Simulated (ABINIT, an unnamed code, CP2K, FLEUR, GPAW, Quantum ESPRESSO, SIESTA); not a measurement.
## Code comparison for SiOs (P2_13, 8 atoms in the cell)

Self-consistent single point.

```
CELL_PARAMETERS angstrom
      4.76599     0.00000     0.00000
      0.00000     4.76599     0.00000
      0.00000     0.00000     4.76599
ATOMIC_POSITIONS crystal
  Si 0.16476 0.33524 0.66476
  Si 0.33524 0.66476 0.16476
  Si 0.66476 0.16476 0.33524
  Si 0.83524 0.83524 0.83524
  Os 0.87717 0.62283 0.37717
  Os 0.62283 0.37717 0.87717
  Os 0.37717 0.87717 0.62283
  Os 0.12283 0.12283 0.12283
```

All programs got the same cell, k-point mesh and kind of occupations (some realise fixed ones as a very narrow smearing) (in the unnamed code's words: kpoints.mp_grid.grid = 6 6 6; scf.occupations.method = fixed); potentials, basis and cutoffs are each program's usual ones.

```json
[
 {"code": "unnamed code", "model": "LDA (PW92), PAW files made with PBE", "pressure (GPa)": "-6.83", "largest force (eV/Å)": "0.070", "gap on the mesh (eV)": "0.512", "k-points": "24", "cutoff": "420 eV"},
 {"code": "Quantum ESPRESSO", "model": "LDA (PZ), GBRV 1.5 ultrasoft (LDA) pseudopotentials", "pressure (GPa)": "-6.85", "largest force (eV/Å)": "0.071", "gap on the mesh (eV)": "0.517", "k-points": "24", "cutoff": "40 Ry"},
 {"code": "FLEUR", "model": "LDA (Perdew-Zunger), all-electron FLAPW (FLEUR), scalar-relativistic valence", "pressure (GPa)": "–", "largest force (eV/Å)": "0.039", "gap on the mesh (eV)": "0.509", "k-points": "24", "cutoff": "Kmax 4 1/bohr"},
 {"code": "CP2K", "model": "LDA (Pade form), GPW, DZVP-MOLOPT-SR-GTH basis, GTH-PADE potentials (GTH_POTENTIALS)", "pressure (GPa)": "-18.20", "largest force (eV/Å)": "0.413", "gap on the mesh (eV)": "0.659", "k-points": "112", "cutoff": "grid 500 Ry"},
 {"code": "SIESTA", "model": "LDA PW92, numerical atomic orbitals TZP, PseudoDojo LDA standard norm-conserving potentials (rewritten from UPF to PSML)", "pressure (GPa)": "-7.00", "largest force (eV/Å)": "0.100", "gap on the mesh (eV)": "0.507", "k-points": "132", "cutoff": "grid 350 Ry"},
 {"code": "ABINIT", "model": "LDA (PW92), PAW (JTH v2.0 LDA PAW)", "pressure (GPa)": "-6.61", "largest force (eV/Å)": "0.074", "gap on the mesh (eV)": "0.513", "k-points": "24", "cutoff": "20 Ha"},
 {"code": "GPAW", "model": "LDA (Perdew-Wang 92), GPAW PAW datasets LDA (gpaw-data 1.0.1)", "pressure (GPa)": "-7.26", "largest force (eV/Å)": "0.065", "gap on the mesh (eV)": "0.505", "k-points": "24", "cutoff": "600 eV"}
]
```

Size of the force on each atom (eV/Å): Sizes of forces hide their directions.

| code | Si1 | Si2 | Si3 | Si4 | Os5 | Os6 | Os7 | Os8 |
|---|---|---|---|---|---|---|---|---|
| unnamed code | 0.033 | 0.033 | 0.033 | 0.033 | 0.070 | 0.070 | 0.070 | 0.070 |
| Quantum ESPRESSO | 0.030 | 0.030 | 0.030 | 0.030 | 0.071 | 0.071 | 0.071 | 0.071 |
| FLEUR | 0.019 | 0.019 | 0.019 | 0.019 | 0.039 | 0.039 | 0.039 | 0.039 |
| CP2K | 0.325 | 0.325 | 0.325 | 0.325 | 0.413 | 0.413 | 0.413 | 0.413 |
| SIESTA | 0.100 | 0.100 | 0.100 | 0.100 | 0.015 | 0.015 | 0.015 | 0.015 |
| ABINIT | 0.038 | 0.038 | 0.038 | 0.038 | 0.074 | 0.074 | 0.074 | 0.074 |
| GPAW | 0.050 | 0.050 | 0.050 | 0.050 | 0.065 | 0.065 | 0.065 | 0.065 |

A dash marks a value that a program does not give, or that is left out as unsure.

Gaps are read on the mesh.

The spread over the programs that give each value: pressure within 11.59 GPa; largest force within 0.374 eV/Å; gap on the mesh within 0.154 eV.

The starting cell comes from a database of computed structures (which also holds hypothetical and non-ambient phases and stackings), without a prior relaxation at this level. On the unnamed code's run: Spin-orbit coupling is off. In the base run, with a pressure of about -7 GPa the cell is away from its equilibrium volume at this level.

Task: Why do the programs differ, and what cannot be compared?

Result: Differences of this kind can come from the potentials, where these differ, and from what each basis and cutoff leave unconverged. The valence holds different numbers of electrons (unnamed code 80, Quantum ESPRESSO 80, FLEUR 72, CP2K 80, SIESTA 80, ABINIT 48, GPAW 72). The zero of total energies and Fermi levels follows the potentials and each program's conventions, so they are not compared here. CP2K and SIESTA use small atom-centred bases, whose incompleteness enters pressures, forces and empty levels differently from a plane-wave cutoff. FLEUR treats all electrons, but the usual bases taken here (sphere radii, linearisation, local orbitals, empty states) were not tested for convergence, so the values are no reference for the others. The unnamed code's pressure is given at a fixed set of plane waves, as the other plane-wave codes print theirs; with its correction for the finite basis it is -6.77 GPa. The same LDA comes in different parametrisations, which differ slightly. The programs reduce the same mesh by symmetry to different extents, which changes the work and not the result. In the pressure, CP2K (by 11.36) lies more than 1 GPa from the median of the plane-wave programs. In the gap, CP2K (by 0.146) lies more than 0.12 eV from the median of the plane-wave programs. In the force vectors, CP2K (by 0.343) lies more than 0.08 eV/Å from the median of the plane-wave programs.

Left out of this page: Elk (unsound by tests on forces, stress, charge or solver warnings).

Keys are those of the unnamed code.
